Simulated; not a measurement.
A structure of Sc 2H with hex-E stacking, 11 layers off equilibrium:

```xyz
11
Lattice="3.3195 0.0000 0.0000 -1.6597 2.8748 0.0000 0.0000 0.0000 28.4116" Properties=species:S:1:pos:R:3 pbc="T T T"
Sc     0.0000     0.0000     0.0000
Sc     0.0000     1.9165     2.5829
Sc     0.0000     0.0000     5.1657
Sc     0.0000     1.9165     7.7486
Sc     0.0000     0.0000    10.3315
Sc     0.0000     1.9165    12.9143
Sc     0.0000     0.0000    15.4972
Sc     0.0000     1.9165    18.0801
Sc     0.0000     0.0000    20.6629
Sc     0.0000     1.9165    23.2458
Sc     0.0000     3.8330    25.8287
```

Level of theory: PBE (plane waves to 420 eV, PAW). No spin–orbit coupling. Its k-point mesh 21×21×2, Fermi–Dirac width 0.05 eV.

Problem. What forces act on the atoms (eV/Å, in the order given), and what is the pressure?

Solution. 
```csv
atom,Fx,Fy,Fz
Sc1,0.000,0.000,0.077
Sc2,0.000,0.000,0.084
Sc3,0.000,0.000,-0.026
Sc4,0.000,0.000,0.005
Sc5,0.000,0.000,0.002
Sc6,0.000,0.000,-0.002
Sc7,0.000,0.000,-0.005
Sc8,0.000,0.000,0.026
Sc9,0.000,0.000,-0.084
Sc10,0.000,0.000,-0.077
Sc11,0.000,0.000,0.000
```

Pressure: 0.02 GPa.
